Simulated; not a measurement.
The parent structure is Si (space group P6_3/mmc, No. 194; a cell from a computed database, its experimental status unchecked).

```xyz
4
Lattice="3.8512 0.0000 0.0000 -1.9256 3.3353 0.0000 0.0000 0.0000 6.3651" Properties=species:S:1:pos:R:3 pbc="T T T"
Si     0.0000     2.2235     0.4007
Si     1.9256     1.1118     5.9645
Si     1.9256     1.1118     3.5832
Si     0.0000     2.2235     2.7819
```

Cartesian axes are those of the cell as printed.

Level of theory: PBE (PAW; 420 eV plane waves; no spin-orbit coupling), earlier PAW set.

Modification: uniaxial strain ε_zz = −1.86 %, all other strain components held at zero, atoms relaxed at fixed cell.

Problem. Predict the stress tensor and what it implies for the stiffness.

Solution. Stress of the strained cell less that of the base (GPa, compression positive):
```
   0.68    0.00    0.00
   0.00    0.68    0.00
   0.00    0.00    3.98
```

Then −Δσ_ii/ε with ε = -0.0186 gives secant stiffness values (nonlinear terms included at this strain): C33 ≈ 214 GPa, C13 ≈ 37 GPa and C23 ≈ 37 GPa.

As a check, the harmonic strain energy −½ V₀ Δσ:ε is 4.7 meV/atom; the computed energy rise is 4.7 meV/atom.

No phonon test of stability was made. This is not the structure that Si has at room temperature and ambient pressure.
